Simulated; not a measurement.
Take WO₃ (space group P4/nmm, No. 129; a = 5.3429 Å, c = 4.0153 Å) as the base. Axes: x, y, z lie along a, b, c of the conventional cell.

The values are results of plane-wave PAW DFT at the PBE level (unnamed code 420 eV), without spin-orbit coupling, not measurements.

It is then changed as follows: uniaxial strain ε_zz = +1.31 %, all other strain components held at zero, atoms relaxed at fixed cell.

**Question.** Predict the stress tensor and what it implies for the stiffness.

**Answer.** Stress of the strained cell less that of the base (GPa, compression positive):
```
  -0.95    0.00    0.00
   0.00   -0.95    0.00
   0.00    0.00   -1.44
```

Then −Δσ_ii/ε with ε = 0.0131 gives secant stiffness values (nonlinear terms included at this strain): C33 ≈ 110 GPa, C13 ≈ 73 GPa and C23 ≈ 73 GPa.

No phonon test of stability was made.
